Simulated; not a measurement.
**Response to strain in AgCl**

Start from AgCl in the rock salt structure (space group Fm-3m, No. 225; a = 5.4475 Å). Axes: x, y, z lie along the cube axes.

Strains are applied to the cell and any free atomic positions relax; under biaxial strain the out-of-plane vector relaxes too.

All numbers come from PBEsol, no spin-orbit coupling.

Candidates:
(a) biaxial strain +1.67 %, plane normal [111], relaxed out of plane
(b) biaxial strain −0.83 %, plane normal [111], relaxed out of plane
(c) biaxial strain +1.25 %, plane normal [111], relaxed out of plane
(d) biaxial strain +0.42 %, plane normal [111], relaxed out of plane
(e) biaxial strain −1.67 %, plane normal [111], relaxed out of plane

**Question.** Order them by out-of-plane strain, highest first.

**Answer.** (e) biaxial strain −1.67 %, plane normal [111], relaxed out of plane (+2.82 %), (b) biaxial strain −0.83 %, plane normal [111], relaxed out of plane (+1.41 %), (d) biaxial strain +0.42 %, plane normal [111], relaxed out of plane (-0.72 %), (c) biaxial strain +1.25 %, plane normal [111], relaxed out of plane (-2.14 %), (a) biaxial strain +1.67 %, plane normal [111], relaxed out of plane (-2.87 %)

No phonon test of stability was made.
